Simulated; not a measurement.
Subject: the energy change on adding Cl to slab B from Cl2 (gas). Reaction: cell B + 1/2 Cl2 (gas) → cell A. A negative value means that the right-hand side lies lower.

Cell A: a slab of Ag (fcc, Fm-3m) cut along (100), 25 atoms, square cell of 5.87 Å (34.4 Å²), symmetry P4mm within 0.02 Å, 12.1 Å thick under 16 Å of vacuum, in-plane vectors held at the crystal's; planes from bottom to top: Ag4 × 6 | Cl, its two faces unlike (dipole correction applied); added, foreign or displaced atoms, above the top plane: Cl bound to 4 Ag at 2.75 Å; against B it holds Cl more, on a cell with four atoms a plane; spin state with PBE: run without spin, k-point mesh 8×8×1.
```
CELL_PARAMETERS angstrom
      5.86595     0.00000     0.00000
      0.00000     5.86595     0.00000
      0.00000     0.00000    28.11568
ATOMIC_POSITIONS crystal
  Ag 0.25000 0.25000 0.28547
  Ag 0.75000 0.25000 0.28571
  Ag 0.25000 0.75000 0.28571
  Ag 0.75000 0.75000 0.28584
  Ag 0.00043 0.00043 0.35799
  Ag 0.49957 0.00043 0.35799
  Ag 0.00043 0.49957 0.35799
  Ag 0.49957 0.49957 0.35799
  Ag 0.25000 0.25000 0.43235
  Ag 0.75000 0.25000 0.43178
  Ag 0.25000 0.75000 0.43178
  Ag 0.75000 0.75000 0.43166
  Ag 0.99840 0.99840 0.50572
  Ag 0.50160 0.99840 0.50572
  Ag 0.99840 0.50160 0.50572
  Ag 0.50160 0.50160 0.50572
  Ag 0.25000 0.25000 0.57804
  Ag 0.75000 0.25000 0.57960
  Ag 0.25000 0.75000 0.57960
  Ag 0.75000 0.75000 0.58168
  Ag 0.99647 0.99647 0.65263
  Ag 0.50353 0.99647 0.65263
  Ag 0.99647 0.50353 0.65263
  Ag 0.50353 0.50353 0.65263
  Cl 0.25000 0.25000 0.71566
```

Cell B: a slab of Ag (fcc, Fm-3m) cut along (100), 24 atoms, square cell of 5.87 Å (34.4 Å²), symmetry P4/nmm within 0.02 Å, 10.3 Å thick under 16 Å of vacuum, in-plane vectors held at the crystal's; planes from bottom to top: Ag4 × 6; all atoms within 0.5 Å of the crystal's sites, so no reconstruction; spin state with PBE: run without spin, k-point mesh 8×8×1.
```yaml
crystal:
  lattice:
    - [5.86595, 0.00000, 0.00000]
    - [0.00000, 5.86595, 0.00000]
    - [0.00000, 0.00000, 26.36964]
  atoms:
    - { symbol: Ag, position: [0.25000, 0.25000, 0.30463] }
    - { symbol: Ag, position: [0.75000, 0.25000, 0.30463] }
    - { symbol: Ag, position: [0.25000, 0.75000, 0.30463] }
    - { symbol: Ag, position: [0.75000, 0.75000, 0.30463] }
    - { symbol: Ag, position: [0.00000, 0.00000, 0.38176] }
    - { symbol: Ag, position: [0.50000, 0.00000, 0.38176] }
    - { symbol: Ag, position: [0.00000, 0.50000, 0.38176] }
    - { symbol: Ag, position: [0.50000, 0.50000, 0.38176] }
    - { symbol: Ag, position: [0.25000, 0.25000, 0.46056] }
    - { symbol: Ag, position: [0.75000, 0.25000, 0.46056] }
    - { symbol: Ag, position: [0.25000, 0.75000, 0.46056] }
    - { symbol: Ag, position: [0.75000, 0.75000, 0.46056] }
    - { symbol: Ag, position: [0.00000, 0.00000, 0.53944] }
    - { symbol: Ag, position: [0.50000, 0.00000, 0.53944] }
    - { symbol: Ag, position: [0.00000, 0.50000, 0.53944] }
    - { symbol: Ag, position: [0.50000, 0.50000, 0.53944] }
    - { symbol: Ag, position: [0.25000, 0.25000, 0.61824] }
    - { symbol: Ag, position: [0.75000, 0.25000, 0.61824] }
    - { symbol: Ag, position: [0.25000, 0.75000, 0.61824] }
    - { symbol: Ag, position: [0.75000, 0.75000, 0.61824] }
    - { symbol: Ag, position: [0.00000, 0.00000, 0.69537] }
    - { symbol: Ag, position: [0.50000, 0.00000, 0.69537] }
    - { symbol: Ag, position: [0.00000, 0.50000, 0.69537] }
    - { symbol: Ag, position: [0.50000, 0.50000, 0.69537] }
```

Reference: an isolated Cl2 molecule (singlet) in a box of 11 × 11 × 14 Å.

Plane-wave PAW calculations with the program, its default PAW set, cutoff 420 eV, 500 eV for r2SCAN. The structures are at rest with PBE, within the held lattices; other levels are single points on them. Neutral cells; Fermi-Dirac smearing of at most 0.10 eV in the solids, energies taken to zero width. The lattices are those relaxed with PBE, so at other levels the solids can be strained, which adds to the spread. Larger cells are relaxed from a start prepared with the learned potential CHGNet till forces fall under 0.03 eV/Å, which some starts already meet. A dispersion term (D3(BJ), or D4 for r2SCAN) was computed beside these levels and is taken off wherever the name lacks it. The PAW files were made for PBE and serve at the other functionals too. Space groups of crystals are read within 0.01 Å. No zero-point or thermal terms. No structure search was made; lower ones may exist. Values are for these cell sizes. Cell A has symmetry P4mm within 0.02 Å and got no random move, so less symmetric positions, which may lie lower, weren't tried.

Problem. Predict the value from PBE.

Solution. -1.67 eV, for cell B + 1/2 Cl2 (gas) → cell A.

Problem. List the value at the remaining levels and say how far they part.

Solution. 
```csv
Level,value (eV),less PBE
r2SCAN,-2.09,-0.42
```

The levels shown span 0.42 eV, from r2SCAN (-2.09) to PBE (-1.67).
